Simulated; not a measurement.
Substrate model: C(111) 1x1 surface, 12 top atoms, 3 bilayers, bottom bilayer H-capped and fixed, every top atom capped by H; cell 7.5 x 8.7 Å; about 5 Å thick over the host's atoms, 36 atoms held. Level of theory: PBE-D3(BJ) (plane waves to 420 eV, PAW). Sampling: 2x1x1 k points. The slab states are spin-polarised. A thicker slab, a larger cell or a denser mesh can move such energies by a tenth of an eV or more. Energies are static: no zero-point or thermal part. Each state was relaxed from one prepared geometry.

End state of this step: CH3 abstracts H from the surface. Atoms near the product:

```
atom    x (Å)  y (Å)   z (Å)
-----  ------  -----  ------
C(1)    1.254  2.175   6.717
H(15)   1.250  2.172   7.823
C(16)  -0.002  4.350   6.717
C(17)   1.259  6.534   6.717
C(18)   1.261  5.078   6.238
H(30)  -0.005  4.348   7.823
H(31)   1.259  6.538   7.824
C(33)   3.776  2.175   6.717
C(35)   2.515  2.906   6.239
H(47)   3.780  2.172   7.823
C(48)   2.515  4.353   6.611
C(49)   3.771  6.534   6.717
C(50)   3.769  5.078   6.238
H(62)   2.495  4.300   9.100
H(63)   3.771  6.538   7.824
C(80)   5.032  4.350   6.717
H(94)   5.035  4.348   7.824
C(a0)   2.456  4.197  10.194
H(a1)   2.532  3.137  10.463
H(a2)   1.508  4.601  10.566
H(a3)   3.289  4.749  10.645
```

Task: What energy does it take to move CH4 into the gas, one a cell, with the surface relaxed behind it, and what are its closest contacts before it leaves?

Result: 0.16 eV. Its closest contacts to the rest of the cell: H(62)...C(48) 2.49 Å, H(62)...H(15) 2.78 Å, H(62)...H(47) 2.80 Å.
